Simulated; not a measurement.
A structure of polar orthorhombic ZrO2 with Ta and N, 48 sites off equilibrium:

```xyz
48
Lattice="10.6476 0.0000 0.0000 0.0000 10.1959 0.0000 0.0000 0.0000 5.1282" Properties=species:S:1:pos:R:3 pbc="T T T"
Ta     2.8168     3.7956     1.3062
Zr     2.8278     8.8230     1.3135
Zr     8.1479     3.7359     1.3301
Zr     8.1629     8.8268     1.3202
Zr     5.1584     3.7287     3.8904
Zr     5.1577     8.8283     3.8799
Zr    10.4952     3.7721     3.9134
Zr    10.4853     8.8334     3.8757
Zr     2.4986     1.3621     3.8768
Zr     2.4809     6.4287     3.8883
Zr     7.8328     1.3587     3.8938
Zr     7.8206     6.4620     3.8880
Zr     0.1769     1.3633     1.3192
Zr     0.2011     6.4434     1.3034
Zr     5.4905     1.3516     1.3364
Zr     5.4841     6.4592     1.3220
O      4.6013     4.6979     0.6531
O      4.6127     9.8582     0.5793
O      9.9028     4.7428     0.6036
O      9.9510     9.8421     0.6028
O      3.3499     4.7063     3.0635
O      3.3704     9.8354     3.1634
O      8.6675     4.7312     3.1847
O      8.7034     9.8448     3.1666
O      0.7099     0.3965     3.1751
O      0.6692     5.4998     3.1864
O      6.0439     0.3458     3.1591
O      6.0009     5.4590     3.1914
O      1.9625     0.3553     0.6039
N      1.9691     5.3246     0.5971
O      7.2888     0.3585     0.6091
O      7.2553     5.4505     0.6100
O      1.4971     2.7939     2.5537
O      1.4130     7.8622     2.6060
O      6.7547     2.7381     2.6227
O      6.7445     7.8347     2.6031
O      1.2425     2.7341     0.0302
O      1.2570     7.8432     0.0360
O      6.5401     2.7306     0.0530
O      6.5678     7.8491     0.0453
O      3.8234     2.4329     0.0892
O      3.9146     7.4386     0.0412
O      9.2206     2.3570     0.0500
O      9.2326     7.4552     0.0370
O      4.1105     2.3321     2.6432
O      4.0873     7.4500     2.6051
O      9.4393     2.3717     2.6176
O      9.4012     7.4567     2.6065
```

Method: PBE (plane waves to 420 eV, PAW). Spin–orbit coupling is left out; the runs are not spin-polarised. Its k-point mesh 2×2×4, Fermi–Dirac width 0.01 eV.

### Question
What forces act on the atoms (eV/Å, in the order given), and what is the pressure?

### Answer
| atom | Fx | Fy | Fz |
|---|---|---|---|
| Ta1 | -0.103 | 0.282 | -0.146 |
| Zr2 | 0.055 | 0.120 | 0.013 |
| Zr3 | 0.059 | -0.003 | 0.011 |
| Zr4 | 0.020 | 0.077 | -0.032 |
| Zr5 | 0.047 | -0.062 | -0.066 |
| Zr6 | -0.025 | 0.069 | -0.068 |
| Zr7 | -0.169 | -0.068 | -0.054 |
| Zr8 | -0.087 | 0.067 | -0.043 |
| Zr9 | 0.089 | -0.042 | -0.009 |
| Zr10 | -0.005 | 0.033 | -0.081 |
| Zr11 | -0.026 | -0.034 | -0.022 |
| Zr12 | 0.003 | -0.025 | -0.057 |
| Zr13 | -0.032 | -0.039 | -0.127 |
| Zr14 | -0.037 | 0.010 | -0.012 |
| Zr15 | 0.052 | -0.040 | 0.103 |
| Zr16 | 0.076 | 0.030 | -0.012 |
| O17 | 0.165 | 0.119 | -0.143 |
| O18 | -0.024 | 0.077 | 0.042 |
| O19 | 0.036 | 0.133 | 0.024 |
| O20 | 0.018 | 0.077 | 0.010 |
| O21 | 0.014 | 0.144 | 0.201 |
| O22 | -0.003 | 0.077 | 0.004 |
| O23 | 0.035 | 0.151 | -0.001 |
| O24 | 0.020 | 0.076 | 0.016 |
| O25 | 0.017 | -0.101 | 0.033 |
| O26 | -0.004 | -0.200 | 0.082 |
| O27 | -0.016 | -0.116 | 0.030 |
| O28 | -0.037 | -0.117 | 0.034 |
| O29 | 0.023 | -0.154 | 0.023 |
| N30 | -0.090 | 0.127 | 0.028 |
| O31 | -0.002 | -0.088 | 0.022 |
| O32 | 0.013 | -0.104 | 0.050 |
| O33 | -0.066 | -0.014 | 0.070 |
| O34 | 0.142 | -0.069 | 0.002 |
| O35 | 0.098 | 0.005 | 0.002 |
| O36 | 0.070 | -0.086 | 0.029 |
| O37 | -0.198 | -0.184 | 0.053 |
| O38 | -0.075 | -0.135 | 0.003 |
| O39 | -0.121 | -0.044 | -0.039 |
| O40 | -0.099 | -0.077 | 0.011 |
| O41 | -0.029 | -0.024 | -0.119 |
| O42 | -0.124 | -0.021 | 0.012 |
| O43 | -0.089 | 0.039 | 0.045 |
| O44 | -0.061 | 0.034 | -0.008 |
| O45 | 0.166 | -0.047 | 0.087 |
| O46 | 0.047 | 0.048 | -0.006 |
| O47 | 0.146 | 0.098 | 0.023 |
| O48 | 0.109 | 0.003 | -0.022 |

Pressure: -1.63 GPa.
